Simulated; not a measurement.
Base system: KNbO$_{3}$ in the cubic perovskite structure (space group Pm-3m, No. 221; a = 3.987 Å).

The values are results of PBEsol (PAW; 420 eV plane waves; scalar-relativistic without spin-orbit coupling), earlier PAW set, not measurements.

Base values:

```
Quantity                 Value
-------------  ---------------
Band gap               1.53 eV
Pressure              0.00 GPa
Gap character  indirect, R → Γ
```

It is then changed as follows: the cell is scaled by 1.0192 in all directions; the atoms relax in the strained cell.

Q: What does the calculation give for the band gap, pressure, energy relative to the base and gap character after the change?

A: The band gap shrinks by 0.11 eV (1.53 eV → 1.42 eV); the pressure goes from zero to -9.55 GPa; the energy rises by 23 meV/atom; the gap character stays indirect, R → Γ.

No phonon test of stability was made. Many cubic perovskites are stable only at high temperature; tilts and polar distortions were not tested. This is not the structure that KNbO3 has at room temperature and ambient pressure.
